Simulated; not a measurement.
## PtSe2: response to strain

Start from PtSe$_{2}$ in the CdI2 type structure (space group P-3m1, No. 164; a = 3.772 Å, c = 4.821 Å; layered; relaxed with 0.1 eV smearing). Axes: x lies along a and z along c of the hexagonal cell.

Strains are applied to the cell and any free atomic positions relax; under biaxial strain the out-of-plane vector relaxes too.

Level of theory: PBE-D3(BJ) (plane waves to 420 eV, PAW, spin-orbit coupling left out).

```json
[
 {"biaxial strain, plane normal [001], relaxed out of plane (%)": "0", "out-of-plane strain (%)": "0.00"},
 {"biaxial strain, plane normal [001], relaxed out of plane (%)": "0.5", "out-of-plane strain (%)": "-0.67"},
 {"biaxial strain, plane normal [001], relaxed out of plane (%)": "1", "out-of-plane strain (%)": "-1.33"},
 {"biaxial strain, plane normal [001], relaxed out of plane (%)": "1.5", "out-of-plane strain (%)": "?"},
 {"biaxial strain, plane normal [001], relaxed out of plane (%)": "2", "out-of-plane strain (%)": "-2.58"},
 {"biaxial strain, plane normal [001], relaxed out of plane (%)": "2.5", "out-of-plane strain (%)": "-3.18"},
 {"biaxial strain, plane normal [001], relaxed out of plane (%)": "3", "out-of-plane strain (%)": "-3.77"}
]
```

Q: Fit ε⊥ = −νε + γε² (strains in %) to the rows shown and predict the withheld row.

A: Least squares on the printed values gives ν = 1.36 (the biaxial Poisson response) and γ = 0.035 (largest residual 0.00 %); this predicts -1.96 %, and the run gives -1.96 %, in agreement.

Stability against distortions was not tested. All final runs are without spin polarisation.

The program is a first-principles code.
